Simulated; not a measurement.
Starting structure for the (110) surface of bcc Mo, one added row of Mo in 3 (bottom of the slab: a bare face, its two planes held).

```xyz
19
Lattice="2.7373 0.0000 0.0000 -2.7373 7.7424 0.0000 0.0000 0.0000 30.0000" Properties=species:S:1:pos:R:3 pbc="T T T"
Mo     0.9124     1.2904     8.0212
Mo     0.0000     3.8712     8.0212
Mo    -0.9124     6.4520     8.0212
Mo    -0.9124     2.5808    10.2562
Mo    -1.8249     5.1616    10.2562
Mo     0.0000     0.0000    10.2562
Mo     0.0000     3.8712    12.4912
Mo    -0.9124     6.4520    12.4912
Mo     0.9124     1.2904    12.4912
Mo    -1.8249     5.1616    14.7263
Mo     0.0000     0.0000    14.7263
Mo    -0.9124     2.5808    14.7263
Mo    -0.9124     6.4520    16.9613
Mo     0.9124     1.2904    16.9613
Mo     0.0000     3.8712    16.9613
Mo     0.0000     0.0000    19.1963
Mo    -0.9124     2.5808    19.1963
Mo    -1.8249     5.1616    19.1963
Mo     0.9124     1.2904    21.9788
```

All values below come from PBE (plane waves to 420 eV, PAW).

Model: 19-atom slab, 14.0 Å thick at the start with caps and adatoms (thin: gaps and levels are the slab's own), 14x5x1 mesh, Fermi-Dirac 0.1 eV, dipole correction, 6 atoms held, the rest relaxed; held to the start's symmetry, so lower structures may exist; no spin, no spin-orbit, no U. Held atoms (counted from 1): 1, 2, 3, 4, 5, 6.

Problem. Which atoms move most when this structure relaxes, how far, and what energy is gained?

Solution. the energy falls by 2.31 eV. It is one candidate, not shown to be the stable structure of the face. Moves over a fifth of the largest (Å, atoms counted from 1):

| atom | Δx | Δy | Δz |
|---|---|---|---|
| Mo19 | 0.00 | 0.00 | -0.86 |

Path of the relaxation:

```tsv
step	E − E_final (eV)	largest force component (eV/Å)
1	2.312	3.079
2	1.451	3.324
3	0.684	2.859
4	0.186	1.368
6	0.011	0.175
7	0.001	0.052
8	0.000	0.021
9	0.000	0.003
```
